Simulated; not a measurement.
Step 1 of the relaxation of S vacancy + 1 H in rock-salt PbS, charge +1: positions (Å) and forces (eV/Å). All values below come from PBE, PAW (plane waves to 420 eV). 2×2×2 shifted k-points, no spin polarisation. The relaxation began from host sites, with small random moves. Other starts of this defect can end lower.

```
64
Lattice="12.0170 0.0000 0.0000 0.0000 12.0170 0.0000 0.0000 0.0000 12.0170" Properties=species:S:1:pos:R:3:forces:R:3 pbc="T T T"
Pb     0.0084     0.0460    -0.0377    0.0217   -0.0749   -0.8188
Pb    -0.0349     2.9603     3.0254    0.0653    0.3541   -0.1484
Pb     3.0292     0.0477     3.0308    0.2519   -0.1125   -0.2242
Pb     2.9973     3.0100     0.0008    0.0636    0.0417   -0.0858
S     -0.0084     3.0014    -0.0014    0.0198   -0.0910    0.2184
S      3.0007     0.0010     0.0082   -0.0681    0.0414    0.1418
S      3.0082     3.0060     3.0122   -0.1195   -0.1173   -0.0015
Pb     0.0237    -0.0432     5.9742   -0.0826    0.1007    0.6390
Pb    -0.0054     3.0003     9.0068    0.0113    0.1018    0.0010
Pb     3.0000    -0.0068     9.0087    0.1078   -0.0064    0.0684
Pb     3.0107     2.9985     6.0109    0.0554    0.1242    0.1013
S     -0.0025    -0.0020     9.0043    0.0175   -0.0126   -0.9935
S     -0.0006     3.0059     6.0173    0.0058   -0.0886   -0.1660
S      3.0123    -0.0039     6.0092   -0.1003    0.0012   -0.1015
S      3.0075     3.0029     9.0210   -0.0296   -0.0261   -0.0119
Pb     0.0073     6.0137     0.0006   -0.0170    0.0547   -0.1342
Pb    -0.0317     9.0500     3.0390    0.0859   -0.3133   -0.2652
Pb     2.9961     6.0120     3.0061    0.1388    0.0636   -0.0025
Pb     2.9955     9.0122     0.0022    0.0411   -0.0274   -0.0476
S     -0.0015     6.0158     2.9993   -0.0167   -0.0278    0.0746
S      0.0059     9.0087    -0.0055   -0.0390    0.0849    0.1675
S      3.0067     6.0171    -0.0010   -0.0465   -0.0395    0.0430
S      2.9973     9.0133     2.9985   -0.1040    0.1078    0.0349
Pb    -0.0004     6.0155     6.0142   -0.0060   -0.0682    0.1215
Pb    -0.0074     9.0078     9.0137    0.0321   -0.0905    0.0893
Pb     3.0057     5.9999     9.0106    0.0216    0.0267    0.0062
Pb     3.0014     9.0206     6.0053    0.1319   -0.1302    0.0678
S      0.0005     6.0119     9.0210    0.0018   -0.0185   -0.0357
S     -0.0067     9.0069     6.0070    0.0257    0.0985   -0.1169
S      3.0064     6.0005     6.0121   -0.0410    0.0116   -0.0465
S      2.9981     9.0164     9.0073   -0.0107    0.0188   -0.0146
Pb     6.0065     0.0015    -0.0086   -0.0223   -0.0253   -0.1395
Pb     6.0055     3.0099     2.9979   -0.0189    0.1539    0.0177
Pb     9.0642     0.0209     2.9816   -0.3120   -0.0614   -0.1019
Pb     9.0050     3.0077     0.0030   -0.0518    0.0786   -0.1190
S      6.0145     0.0064     3.0062    0.0007    0.0115    0.0279
S      6.0115     3.0090     0.0070   -0.0178   -0.0471    0.0069
S      9.0120     0.0084     0.0031    0.0897   -0.0009    0.1873
S      9.0108     3.0129     3.0054    0.1402   -0.1524   -0.0194
Pb     6.0071     0.0033     6.0002    0.0733   -0.0269    0.1597
Pb     6.0141     2.9990     9.0175   -0.0190    0.0300   -0.0170
Pb     9.0183    -0.0024     9.0194   -0.1051    0.0006   -0.0475
Pb     9.0176     2.9976     6.0048   -0.0787    0.0744    0.1237
S      6.0066    -0.0077     9.0169    0.0033    0.0266   -0.0052
S      6.0106     3.0021     6.0000   -0.0068   -0.0454   -0.0069
S      9.0092    -0.0079     6.0060    0.1086    0.0279   -0.1191
S      9.0156     3.0049     9.0042    0.0238   -0.0255    0.0243
Pb     6.0015     6.0028     0.0000    0.0121    0.0408   -0.0283
Pb     6.0144     9.0190     3.0015   -0.0579   -0.1537    0.0000
Pb     9.0199     6.0106     2.9992   -0.1510    0.0410    0.0073
Pb     9.0164     9.0083    -0.0069   -0.0426   -0.0588   -0.0589
S      6.0045     6.0137     2.9981    0.0089   -0.0114    0.0299
S      6.0069     9.0164    -0.0081    0.0261    0.0369    0.0539
S      9.0108     6.0132    -0.0074    0.0421   -0.0060    0.0450
S      9.0073     9.0062     3.0072    0.1324    0.1482   -0.0176
Pb     6.0019     6.0039     6.0044    0.0185    0.0218    0.0268
Pb     6.0126     9.0089     9.0197   -0.0334   -0.0252   -0.0096
Pb     9.0059     6.0031     9.0104   -0.0140    0.0053   -0.0017
Pb     9.0108     9.0157     6.0168   -0.1313   -0.0767    0.0657
S      6.0125     6.0068     9.0206   -0.0076   -0.0179   -0.0315
S      6.0117     9.0046     6.0064   -0.0237    0.0570   -0.0473
S      9.0156     6.0115     6.0005    0.0351   -0.0241   -0.0281
S      9.0163     9.0194     9.0078    0.0126    0.0135    0.0154
H     -0.0108    -0.0293     1.8212   -0.0516    0.0038    1.4472
```

The cell's energy here lies 0.62 eV above the relaxed end, reached after 11 steps.
